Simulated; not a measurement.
## A computed series for TiO: pressure series

The reference is TiO in the NiAs type structure (space group P6_3/mmc, No. 194; a = 2.763 Å, c = 5.757 Å).

Cell and atoms are relaxed at each pressure.

Calculations: r2SCAN (PAW, no spin-orbit coupling).

Candidates:
(a) P = 45 GPa
(b) P = −2 GPa
(c) P = 18 GPa
(d) P = 30 GPa
(e) P = 60 GPa

Before the change:

C/a ratio: 2.083

### Question
Order them by c/a ratio, highest first.

### Answer
(e) P = 60 GPa (2.129), (a) P = 45 GPa (2.119), (d) P = 30 GPa (2.108), (c) P = 18 GPa (2.099), (b) P = −2 GPa (2.081)

Relaxations can't break the symmetry they start with, and stability was not tested. The cell may lie outside the range where this phase exists. No Hubbard U is applied, and TiO was run without spin polarisation; the known rock-salt-type TiO is a metal. The base is a generated model structure; TiO need not exist in this form.
